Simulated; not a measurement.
```yaml
crystal:
  lattice:
    - [0.00000, 0.00000, 5.71955]
    - [5.85152, 0.00000, 0.00000]
    - [0.00000, 8.15495, 0.00000]
  atoms:
    - { symbol: Sr, position: [0.00802, 0.53277, 0.25000] }
    - { symbol: Ca, position: [0.98442, 0.44923, 0.75000] }
    - { symbol: Sr, position: [0.50802, 0.96723, 0.75000] }
    - { symbol: Ca, position: [0.48442, 0.05077, 0.25000] }
    - { symbol: Zr, position: [0.99955, 0.99797, 0.00078] }
    - { symbol: Zr, position: [0.49955, 0.50203, 0.99922] }
    - { symbol: Zr, position: [0.49955, 0.50203, 0.50078] }
    - { symbol: Zr, position: [0.99955, 0.99797, 0.49922] }
    - { symbol: O, position: [0.21652, 0.28292, 0.45288] }
    - { symbol: O, position: [0.80063, 0.70146, 0.55202] }
    - { symbol: O, position: [0.71652, 0.21708, 0.54712] }
    - { symbol: O, position: [0.30063, 0.79854, 0.44798] }
    - { symbol: O, position: [0.30063, 0.79854, 0.05202] }
    - { symbol: O, position: [0.71652, 0.21708, 0.95288] }
    - { symbol: O, position: [0.80063, 0.70146, 0.94798] }
    - { symbol: O, position: [0.21652, 0.28292, 0.04712] }
    - { symbol: O, position: [0.89428, 0.97548, 0.25000] }
    - { symbol: O, position: [0.07989, 0.03482, 0.75000] }
    - { symbol: O, position: [0.39428, 0.52452, 0.75000] }
    - { symbol: O, position: [0.57989, 0.46518, 0.25000] }
```

Methods: PBE (plane waves to 420 eV, PAW); HSE06 (plane waves to 420 eV, PAW). Geometries and values that name no level are of the first. Spin–orbit coupling is left out; PBE gaps are too small against experiment. Its k-point mesh 4×4×3, Fermi–Dirac width 0.01 eV. HSE06 ran on meshes of its own (3×3×2); its edges and gaps are taken over the mesh and over extra points off it, mostly where PBE has its edges.

**Question.** Give the composition and order of this alloy cell, and its volume, bond lengths and gap.

**Answer.** A 20-atom cell of (Ca,Sr)ZrO3 started in the GdFeO3-type perovskite structure, site fractions Ca 0.500, Sr 0.500, short-range order -1.00 in the first shell of the mixed sites (0 is random, a negative value favours unlike neighbours), space group Pmn2_1 at the end, an ordered arrangement that its symmetry holds.
volume per atom: 13.65 Å³
O–Zr bonds: 2.114 Å on average, from 2.102 to 2.124 (24)
Sr–Zr bonds: 3.543 Å on average, from 3.397 to 3.732 (16)
O–Sr bonds: 2.697 Å on average, from 2.480 to 2.906 (16)
Ca–O bonds: 2.606 Å on average, from 2.385 to 2.929 (16)
PBE gap over the mesh and listed points off it: 3.92 eV
HSE06 gap (3×3×2 mesh): 5.48 eV
